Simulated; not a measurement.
Structures of equal composition on the (111) surface of fcc Pt: a pseudomorphic layer of Pd in the host's stacking; a pseudomorphic layer of Pd in the other hollow. The slabs share one bottom face, and each structure is named by its start. These are constructed structures in small cells; real faces may alloy, dewet or reconstruct in larger ones, and not all known structures of the face are among them. Slabs of six Pt layers under the Pd layer, Fermi-Dirac smearing of 0.1 eV. Bottom of the slabs: a bare face, its two planes held. Relaxed from the named starts with such symmetry as they have, on meshes of like density; energies extrapolated to zero smearing; no spin-orbit coupling, no U. Spin-polarised runs, if any, are marked in brackets, and their order is one that fits the cell; the others ran without spin.

The numbers are results of PBE (plane waves to 420 eV, PAW), not measurements.

Task: Rank these by energy per 1x1 cell (lowest first), as PBE gives it.

Result: a pseudomorphic layer of Pd in the host's stacking (0.000 eV), a pseudomorphic layer of Pd in the other hollow (0.046 eV)
